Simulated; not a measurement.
A 97-atom cell of Al on the Si site + 1 H in 4H silicon carbide, charge 0, off equilibrium (a step of a relaxation). The numbers are results of PBE, PAW (plane waves to 420 eV), not measurements. 2×2×2 shifted k-points, no spin polarisation. The relaxation began from host sites, with small random moves. Other starts of this defect can end lower.

```
97
Lattice="9.282 0.000 0.000 0.000 10.718 0.000 0.000 0.000 10.129" Properties=species:S:1:pos:R:3 pbc="T T T"
Al     0.151     0.191     5.090
Si     0.015     0.006    10.134
Si     0.016     1.821     2.529
Si     0.011     3.575     7.602
Si     1.554     0.897     7.623
Si     1.567     2.727     5.061
Si     1.565     2.687    10.134
Si     1.560     4.472     2.535
C      0.025     0.009     1.917
C      0.006     0.018     7.042
C      0.012     1.952     4.388
C      0.011     3.574     9.507
C      1.570     0.902     9.525
C      1.569     2.690     1.894
C      1.558     2.687     6.966
C      1.567     4.502     4.439
Si     0.006     5.362     5.066
Si     0.009     5.357    10.132
Si     0.007     7.140     2.532
Si     0.002     8.953     7.596
Si     1.551     6.258     7.598
Si     1.544     8.060     5.065
Si     1.551     8.038    10.131
Si     1.581     9.822     2.544
C      0.007     5.357     1.902
C      0.005     5.362     6.965
C     -0.021     7.152     4.440
C      0.002     8.928     9.509
C      1.553     6.253     9.503
C      1.551     8.036     1.898
C      1.545     8.045     6.966
C      1.626     9.802     4.411
Si     3.117    -0.006     5.066
Si     3.111     0.004    10.140
Si     3.106     1.787     2.535
Si     3.103     3.576     7.601
Si     4.649     0.893     7.612
Si     4.648     2.665     5.072
Si     4.652     2.681    10.135
Si     4.646     4.460     2.534
C      3.119     0.002     1.901
C      3.105     0.005     6.972
C      3.100     1.788     4.441
C      3.109     3.578     9.504
C      4.658     0.893     9.516
C      4.656     2.675     1.905
C      4.650     2.677     6.970
C      4.635     4.445     4.440
Si     3.104     5.371     5.072
Si     3.102     5.362    10.131
Si     3.096     7.147     2.538
Si     3.092     8.940     7.603
Si     4.643     6.255     7.605
Si     4.619     8.043     5.074
Si     4.644     8.043    10.133
Si     4.658     9.826     2.546
C      3.104     5.363     1.900
C      3.100     5.364     6.969
C      3.087     7.147     4.443
C      3.098     8.936     9.508
C      4.647     6.258     9.508
C      4.644     8.043     1.904
C      4.640     8.042     6.970
C      4.678     9.831     4.452
Si     6.200     0.010     5.112
Si     6.205     0.000    10.143
Si     6.207     1.786     2.542
Si     6.195     3.571     7.603
Si     7.758     0.901     7.624
Si     7.749     2.714     5.069
Si     7.741     2.687    10.136
Si     7.739     4.469     2.538
C      6.215    -0.009     1.922
C      6.205     0.003     6.990
C      6.215     1.781     4.449
C      6.195     3.575     9.504
C      7.741     0.902     9.527
C      7.740     2.688     1.897
C      7.745     2.687     6.970
C      7.723     4.493     4.443
Si     6.165     5.330     5.073
Si     6.191     5.357    10.130
Si     6.179     7.135     2.520
Si     6.188     8.931     7.608
Si     7.738     6.245     7.606
Si     7.644     7.891     5.070
Si     7.740     8.034    10.127
Si     7.775     9.804     2.513
C      6.191     5.355     1.896
C      6.186     5.357     6.969
C      6.121     7.095     4.425
C      6.195     8.932     9.510
C      7.741     6.248     9.506
C      7.739     8.025     1.895
C      7.726     8.031     6.955
C      7.662     9.734     4.418
H     -0.719    -1.248     5.009
```

Which atoms (counted from 1) feel the largest forces, and how much energy is released by the end of this relaxation?


| atom | Fx | Fy | Fz | size (eV/Å) |
|---|---|---|---|---|
| Al1 | 0.39 | 0.20 | 0.12 | 0.45 |
| H97 | -0.12 | 0.07 | -0.17 | 0.22 |
| Si20 | 0.00 | -0.16 | 0.10 | 0.19 |
| Si65 | -0.14 | -0.02 | -0.13 | 0.19 |
| Si88 | -0.17 | 0.01 | -0.06 | 0.18 |
| C96 | -0.02 | -0.17 | 0.06 | 0.18 |
Relaxation lowers the energy by 0.15 eV.
